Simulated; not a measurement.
Step 7 of the relaxation of Al on the Si site + 1 H in 2H silicon carbide, charge 0: positions (Å) and forces (eV/Å). All values below come from PBE, PAW (plane waves to 420 eV). 2×2×2 shifted k-points, no spin polarisation. The relaxation began from host sites, with small random moves. Other starts of this defect can end lower.

```
97
Lattice="9.2765 0.0000 0.0000 0.0000 10.7116 0.0000 0.0000 0.0000 10.1479" Properties=species:S:1:pos:R:3:forces:R:3 pbc="T T T"
Al     0.1526     1.9699     0.0705    0.1540    0.0309    0.1218
Si     0.0043     3.5724     2.5795   -0.0017    0.0745   -0.0620
Si     1.5473     0.8961     2.5652    0.0125   -0.0134   -0.0200
Si     1.5590     4.5023     0.0024    0.0063   -0.0303    0.0201
C      0.0035     1.7956     2.0123    0.0481   -0.0090    0.0075
C      0.0062     3.5831     4.4796   -0.0023   -0.0355   -0.0165
C      1.5607     0.8859     4.4708   -0.0004    0.0037    0.0003
C      1.5505     4.4639     1.9171   -0.0189   -0.0012    0.0002
Si     0.0110     1.7853     5.0862   -0.0167   -0.0162    0.0497
Si     0.0070     3.5928     7.6151   -0.0068   -0.0078   -0.0177
Si     1.5682     0.8854     7.6307   -0.0389    0.0366   -0.0950
Si     1.5577     4.4665     5.0883    0.0037    0.0161   -0.0014
C      0.0107     1.7864     7.0041   -0.0021   -0.0314    0.0188
C      0.0066     3.7199     9.4790    0.0037    0.0208    0.0022
C      1.6245     0.8615     9.5048   -0.0291   -0.0432    0.0298
C      1.5623     4.4665     6.9863    0.0025   -0.0014   -0.0109
Si     0.0021     7.1416     0.0074   -0.0135   -0.0182    0.0322
Si     0.0023     8.9240     2.5412   -0.0017   -0.0116   -0.0036
Si     1.5497     6.2480     2.5464    0.0064   -0.0133    0.0060
Si     1.5533     9.8273     0.0084   -0.0161   -0.0600    0.0542
C      0.0023     7.1395     1.9140    0.0027    0.0140   -0.0061
C      0.0026     8.9216     4.4472    0.0045    0.0117   -0.0046
C      1.5509     6.2493     4.4522   -0.0040    0.0023    0.0076
C      1.5437     9.8220     1.9177    0.0170    0.0097   -0.0042
Si     0.0033     7.1377     5.0824    0.0018   -0.0029   -0.0050
Si     0.0007     8.9174     7.6177   -0.0240   -0.0015   -0.0331
Si     1.5543     6.2488     7.6202    0.0037    0.0011   -0.0020
Si     1.5487     9.8138     5.0877    0.0008    0.0027   -0.0167
C      0.0033     7.1343     6.9910   -0.0021    0.0056   -0.0045
C     -0.0195     8.9298     9.5287    0.0536    0.0238   -0.0100
C      1.5617     6.2774     9.5259    0.0136    0.0263   -0.0064
C      1.5453     9.8102     6.9903   -0.0036    0.0115    0.0283
Si     3.1198     1.7697     0.0061   -0.0164    0.0825    0.0164
Si     3.0959     3.5667     2.5445    0.0144    0.0292    0.0081
Si     4.6419     0.8913     2.5508    0.0173   -0.0244    0.0080
Si     4.6441     4.4463     0.0126    0.0120   -0.0015   -0.0195
C      3.1008     1.7815     1.9186   -0.0427   -0.0092   -0.0178
C      3.0976     3.5673     4.4515   -0.0090   -0.0157   -0.0001
C      4.6458     0.8898     4.4551   -0.0038    0.0021   -0.0093
C      4.6447     4.4579     1.9179   -0.0038    0.0104    0.0003
Si     3.1016     1.7840     5.0881    0.0079   -0.0049   -0.0017
Si     3.0987     3.5666     7.6232    0.0134    0.0078    0.0032
Si     4.6474     0.8913     7.6232    0.0277    0.0122   -0.0025
Si     4.6428     4.4563     5.0843    0.0074    0.0044    0.0028
C      3.1067     1.7854     6.9890   -0.0175   -0.0139    0.0237
C      3.0968     3.5655     9.5302   -0.0121   -0.0189    0.0089
C      4.6812     0.8930     9.5314   -0.0008   -0.0142    0.0063
C      4.6464     4.4554     6.9920   -0.0069   -0.0077   -0.0052
Si     3.1018     7.1451     0.0112    0.0123   -0.0079    0.0082
Si     3.0887     8.9267     2.5481    0.0117   -0.0111   -0.0097
Si     4.6384     6.2434     2.5487    0.0021   -0.0019   -0.0073
Si     4.6230     9.8180     0.0113    0.0345   -0.0075    0.0064
C      3.0962     7.1412     1.9175   -0.0008    0.0054   -0.0022
C      3.0949     8.9234     4.4534   -0.0085    0.0088    0.0136
C      4.6401     6.2414     4.4536   -0.0020    0.0027    0.0044
C      4.6368     9.8182     1.9170   -0.0084    0.0104    0.0031
Si     3.0964     7.1393     5.0833    0.0010   -0.0090   -0.0079
Si     3.0912     8.9228     7.6226    0.0106   -0.0164   -0.0101
Si     4.6395     6.2386     7.6190    0.0040   -0.0046    0.0081
Si     4.6379     9.8177     5.0836   -0.0008    0.0015   -0.0061
C      3.0986     7.1391     6.9891   -0.0001    0.0093    0.0011
C      3.0899     8.9208     9.5283    0.0101   -0.0161   -0.0017
C      4.6331     6.2245     9.5261   -0.0082   -0.0013    0.0049
C      4.6368     9.8183     6.9904   -0.0108   -0.0039   -0.0058
Si     6.2044     1.7874     0.0409   -0.0212    0.0460    0.0200
Si     6.1936     3.5735     2.5508    0.0089    0.0044   -0.0163
Si     7.7470     0.8962     2.5581   -0.0550   -0.0312    0.0345
Si     7.7414     4.4923     0.0096   -0.0322   -0.0168   -0.0158
C      6.1975     1.7827     1.9292    0.0007    0.0067   -0.0023
C      6.1915     3.5666     4.4546    0.0024   -0.0020    0.0087
C      7.7339     0.8805     4.4661    0.0009    0.0117    0.0020
C      7.7384     4.4660     1.9201    0.0055   -0.0055    0.0229
Si     6.1913     1.7807     5.0828   -0.0166    0.0036    0.0091
Si     6.1950     3.5671     7.6228    0.0096   -0.0241    0.0288
Si     7.7350     0.8668     7.5673   -0.0348    0.0567    0.0135
Si     7.7321     4.4668     5.0894   -0.0046    0.0040   -0.0041
C      6.1913     1.7813     6.9919    0.0217   -0.0148   -0.0324
C      6.2077     3.5588     9.5329   -0.0146    0.0439    0.0065
C      7.6631     0.7900     9.4747   -0.2229   -0.0374   -0.1014
C      7.7288     4.4663     6.9871   -0.0100    0.0098   -0.0154
Si     6.1632     7.1160     0.0111   -0.0170    0.0172    0.0008
Si     6.1767     8.9214     2.5524   -0.0245   -0.0086   -0.0242
Si     7.7328     6.2486     2.5475   -0.0086   -0.0080   -0.0113
Si     7.6512     9.6995     0.0158   -0.2206   -0.1919    0.0688
C      6.1819     7.1386     1.9169    0.0056   -0.0182    0.0101
C      6.1806     8.9195     4.4526    0.0016    0.0015    0.0038
C      7.7323     6.2490     4.4523    0.0066    0.0003    0.0040
C      7.7209     9.8152     1.9087    0.0104   -0.0393    0.0223
Si     6.1845     7.1341     5.0810   -0.0046   -0.0042   -0.0022
Si     6.1735     8.9113     7.6063    0.0127   -0.0048    0.0232
Si     7.7300     6.2471     7.6225   -0.0097    0.0068   -0.0024
Si     7.7309     9.8044     5.0744    0.0072    0.0097    0.0217
C      6.1830     7.1321     6.9852   -0.0029   -0.0020   -0.0099
C      6.1293     8.8800     9.5134    0.0086   -0.0406    0.0287
C      7.7173     6.2699     9.5288   -0.0027    0.0212   -0.0026
C      7.7280     9.7942     6.9747    0.0113    0.0007    0.0051
H     -0.6082     0.4829    -0.3393    0.3991    0.2146   -0.1751
```

The cell's energy here lies 0.097 eV above the relaxed end, reached after 13 steps.
